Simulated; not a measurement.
Migration barriers of dopant-vacancy pairs in metallic hosts: PBE bands (plane waves to 420 eV, PAW, climbing-image NEB) beside r2SCAN single points (500 eV) at the PBE geometries. Forward barriers of single hops from the lowest site run, static nuclei, no finite-size correction. The rows are a random draw from the bands that converged and passed our checks of state and shape. Saddle orders were checked for a part of the study's bands only and are not shown. Vacancies start on their lattice site; split forms were not set up. Spin-orbit coupling is left out.

```tsv
Defect	Route	Hop (Å), direction in the unit cell	End over start, densest mesh run (eV)	Cell and PBE mesh	r2SCAN k-points	PBE (eV)	r2SCAN (eV)
Ta-vacancy pair (Ta on W, W vacant) in bcc W, charge 0	a nearby W jumps into the vacancy (Ta-vacancy distance between ideal sites 2.76 → 4.50 Å)	2.69 along (-0.49, 0.49, -0.48)	0.04	36 sites, 2×2×3 shifted	same mesh	1.57	(withheld)
Ir-vacancy pair (Ir on Ru, Ru vacant) in hcp Ru, charge 0	Ir changes places with the vacancy (Ir-vacancy distance between ideal sites 2.66 Å throughout)	2.60 along (-0.64, -0.32, 0.49)	0.00	36 sites, 2×2×2 shifted along c	same mesh	2.52	2.54
Mg-vacancy pair (Mg on W, W vacant) in bcc W, charge 0	Mg changes places with the vacancy (Mg-vacancy distance between ideal sites 2.76 Å throughout)	2.31 along (0.42, 0.42, 0.42)	0.00	36 sites, 2×2×3 shifted	same mesh	0.58	0.62
Ru-vacancy pair (Ru on Rh, Rh vacant) in fcc Rh, charge 0	a nearby Rh jumps into the vacancy (Ru-vacancy distance between ideal sites 2.71 Å throughout)	2.63 along (-0.49, 0.49, 0.00)	0.00	32 sites, 2×2×2 shifted	same mesh	1.75	(withheld)
V-vacancy pair (V on Ru, Ru vacant) in hcp Ru, charge 0	V changes places with the vacancy (V-vacancy distance between ideal sites 2.72 Å throughout)	2.75 along (-1.01, 0.00, 0.00)	0.00	36 sites, 2×2×2 shifted along c	same mesh	1.58	1.58
Si-vacancy pair (Si on W, W vacant) in bcc W, charge 0	Si changes places with the vacancy (Si-vacancy distance between ideal sites 2.76 Å throughout)	2.39 along (0.43, 0.43, 0.43)	0.00	36 sites, 2×2×3 shifted	same mesh	0.31	0.36
Au-vacancy pair (Au on Ru, Ru vacant) in hcp Ru, charge 0	Au changes places with the vacancy (Au-vacancy distance between ideal sites 2.66 Å throughout)	2.45 along (-0.62, -0.31, 0.46)	0.00	36 sites, 2×2×2 shifted along c	same mesh	1.50	1.48
Ti-vacancy pair (Ti on Nb, Nb vacant) in bcc Nb, charge 0	a nearby Nb jumps into the vacancy (Ti-vacancy distance between ideal sites 2.87 → 3.31 Å)	2.69 along (0.47, 0.47, -0.47)	0.18	36 sites, 2×2×3 shifted	same mesh	0.50	0.49
```

**Question.** Fill in the missing entries.

**Answer.** 
- Ta-vacancy pair (Ta on W, W vacant) in bcc W, charge 0, r2SCAN (eV): 1.72
- Ru-vacancy pair (Ru on Rh, Rh vacant) in fcc Rh, charge 0, r2SCAN (eV): 1.66
